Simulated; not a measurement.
Y: response to strain

The reference is Y in the hcp (Mg type) structure (space group P6_3/mmc, No. 194; a = 3.5943 Å, c = 5.6099 Å; relaxed with 0.1 eV smearing). Axes: x lies along a and z along c of the hexagonal cell.

Strains are applied to the cell and any free atomic positions relax.

Computed with PBEsol, spin-orbit coupling left out.

Candidates:
(a) tensor shear ε_xz = +1.71 %
(b) tensor shear ε_xz = +0.29 %
(c) tensor shear ε_xz = +1.14 %

Notes on the quantities. energy relative to the base: free energy F.

Problem. Order them by energy relative to the base, lowest first.

Solution. (b) tensor shear ε_xz = +0.29 % (+0.1 meV/atom), (c) tensor shear ε_xz = +1.14 % (+1.3 meV/atom), (a) tensor shear ε_xz = +1.71 % (+2.9 meV/atom)

Stability against distortions was not tested. All final runs are without spin polarisation.
